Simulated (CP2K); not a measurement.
# Several settings converged on KCrF₃ (P4mm, 5 atoms in the cell)

```
KCrF3
1.0
    4.10589     0.00000     0.00000
    0.00000     4.10589     0.00000
    0.00000     0.00000     4.61444
K Cr F
1 1 3
Direct
  0.50000   0.50000   0.51084
  0.00000   0.00000   0.00000
  0.00000   0.00000   0.50000
  0.00000   0.50000   0.00000
  0.50000   0.00000   0.00000
```
Moments meant for the start (each program seeds them in its own way; μB, in the order of the atoms K Cr F F F): 0.0 3.0 0.0 0.0 0.0.

Base method: CP2K with LDA (Pade form), GPW, DZVP-MOLOPT-SR-GTH basis, GTH-PADE potentials (GTH_POTENTIALS).

Base settings: UKS = T; CUTOFF = 600 Ry; REL_CUTOFF = 40 Ry; SMEAR/METHOD = FERMI_DIRAC; ELECTRONIC_TEMPERATURE = 116.05 K; KPOINTS/SCHEME = MONKHORST-PACK 3 3 3; XC_FUNCTIONAL = PADE; K/BASIS_SET = DZVP-MOLOPT-SR-GTH; K/POTENTIAL = GTH-PADE-q9; Cr/BASIS_SET = DZVP-MOLOPT-SR-GTH.

**The k-point mesh**

Moved along: GAMMA_CENTERED.

The second cell is the first with its lattice scaled by 0.98.

Only quantities that move along the ladder and can be compared are tabulated.

| KPOINTS/SCHEME | free energy less the last step's (meV/atom) | energy of the compressed cell less the first (meV/atom) | pressure (GPa) |
|---|---|---|---|
| MONKHORST-PACK 2 2 2 | -22.03 | -45.67 | -9.37 |
| MONKHORST-PACK 3 3 2 | -20.76 | -46.24 | -9.44 |
| MONKHORST-PACK 3 3 3 | -6.39 | -44.89 | -9.22 |
| MONKHORST-PACK 4 4 4 | -0.59 | -45.38 | -9.29 |
| MONKHORST-PACK 6 6 5 | 0.00 | -45.11 | -9.25 |

Coarsest KPOINTS/SCHEME that holds the pressure within 0.1 GPa of the last step, with all finer ones: MONKHORST-PACK 3 3 3; the step before is off by 0.19 GPa.

Coarsest KPOINTS/SCHEME that holds the free energy within 2 meV/atom of the last step, with all finer ones: MONKHORST-PACK 4 4 4; the step before is off by 6.4 meV/atom.

Coarsest KPOINTS/SCHEME that holds the energy of the compressed cell less the first within 1 meV/atom of the last step, with all finer ones: MONKHORST-PACK 3 3 3; the step before is off by 1.1 meV/atom.

The energy difference between the two cells stays within 1 meV/atom of the last step's from MONKHORST-PACK 3 3 3 on, the total only from MONKHORST-PACK 4 4 4 on: much of the error is common to both cells and cancels.

**The k-point mesh at a smearing width of 0.02 eV**

In this ladder: ELECTRONIC_TEMPERATURE = 232.09 K. Moved along: GAMMA_CENTERED.

Only quantities that move along the ladder and can be compared are tabulated.

```csv
KPOINTS/SCHEME,free energy less the last step's (meV/atom),pressure (GPa)
MONKHORST-PACK 3 3 3,-7.51,-9.22
MONKHORST-PACK 4 4 3,2.54,-9.17
MONKHORST-PACK 4 4 4,-1.66,-9.29
MONKHORST-PACK 5 5 5,0.00,-9.23
```

Coarsest KPOINTS/SCHEME that holds the pressure within 0.05 GPa: not settled: the last two steps still differ by 0.06 GPa, over half the tolerance, so the ladder does not show it.

Coarsest KPOINTS/SCHEME that holds the free energy within 5 meV/atom of the last step, with all finer ones: MONKHORST-PACK 4 4 3; the step before is off by 7.5 meV/atom.

**The k-point mesh at a smearing width of 0.3 eV**

In this ladder: ELECTRONIC_TEMPERATURE = 3481.36 K. Moved along: GAMMA_CENTERED.

Only quantities that move along the ladder and can be compared are tabulated.

```tsv
KPOINTS/SCHEME	free energy less the last step's (meV/atom)	pressure (GPa)
MONKHORST-PACK 3 3 3	-4.03	-8.83
MONKHORST-PACK 4 4 3	0.15	-8.73
MONKHORST-PACK 4 4 4	-0.08	-8.75
MONKHORST-PACK 5 5 5	0.00	-8.74
```

Coarsest KPOINTS/SCHEME that holds the pressure within 0.05 GPa of the last step, with all finer ones: MONKHORST-PACK 4 4 3; the step before is off by 0.09 GPa.

Coarsest KPOINTS/SCHEME that holds the free energy within 1 meV/atom of the last step, with all finer ones: MONKHORST-PACK 4 4 3; the step before is off by 4.0 meV/atom.

On the base run: the starting cell comes from a database of computed structures (which also holds hypothetical and non-ambient phases and stackings), without a prior relaxation at this level. Its lattice was rescaled by up to half a per cent. One atom was moved a little off its site on purpose. With one magnetic atom in the cell only a parallel order is possible. Values carry the incompleteness of an atom-centred basis. In the base run, with a pressure of about -9 GPa the cell is away from its equilibrium volume at this level. Without a gap this mesh is coarse (it stands for a supercell whose shortest vector is 12 Å).

Left out of this page: 2 runs of the series failed or unconverged.
